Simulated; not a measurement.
**Mg2Ge: response to strain**

Take Mg$_{2}$Ge in the anti-fluorite structure (space group Fm-3m, No. 225; a = 6.364 Å) as the base.

Strains are applied to the cell and any free atomic positions relax.

Method: PBEsol, no SOC.

Notes on the quantities. energy relative to the base: free energy F.

```json
[
 {"change": "base", "energy relative to the base": "0 meV/atom", "band gap": "0.08 eV", "volume per atom": "21.48 Å³", "pressure": "0.0 GPa"},
 {"change": "isotropic strain −3.00 %", "energy relative to the base": "___", "band gap": "zero", "volume per atom": "19.61 Å³", "pressure": "___"},
 {"change": "isotropic strain −2.00 %", "energy relative to the base": "+13 meV/atom", "band gap": "zero", "volume per atom": "20.22 Å³", "pressure": "3.6 GPa"},
 {"change": "isotropic strain −1.50 %", "energy relative to the base": "+7.5 meV/atom", "band gap": "zero", "volume per atom": "20.53 Å³", "pressure": "2.6 GPa"},
 {"change": "isotropic strain −0.50 %", "energy relative to the base": "+0.8 meV/atom", "band gap": "0.07 eV", "volume per atom": "21.16 Å³", "pressure": "0.81 GPa"},
 {"change": "isotropic strain +0.50 %", "energy relative to the base": "+0.8 meV/atom", "band gap": "0.10 eV", "volume per atom": "21.81 Å³", "pressure": "-0.76 GPa"},
 {"change": "isotropic strain +1.50 %", "energy relative to the base": "+6.8 meV/atom", "band gap": "0.12 eV", "volume per atom": "22.46 Å³", "pressure": "-2.14 GPa"},
 {"change": "isotropic strain +2.00 %", "energy relative to the base": "+12 meV/atom", "band gap": "0.13 eV", "volume per atom": "22.80 Å³", "pressure": "-2.76 GPa"},
 {"change": "isotropic strain +2.50 %", "energy relative to the base": "+18 meV/atom", "band gap": "0.15 eV", "volume per atom": "23.13 Å³", "pressure": "-3.33 GPa"},
 {"change": "isotropic strain +3.00 %", "energy relative to the base": "+26 meV/atom", "band gap": "0.16 eV", "volume per atom": "23.48 Å³", "pressure": "-3.87 GPa"}
]
```

Q: What belongs in the blanks?

A: 
- isotropic strain −3.00 %, energy relative to the base: +31 meV/atom
- isotropic strain −3.00 %, pressure: 5.8 GPa

Whether these cells are dynamically stable was not tested. The final runs are not spin-polarised. Gaps under 0.05 eV, about the width of the smearing, are given as zero. A zero or small gap of Mg2Ge can be the functional's error rather than a property of the material.
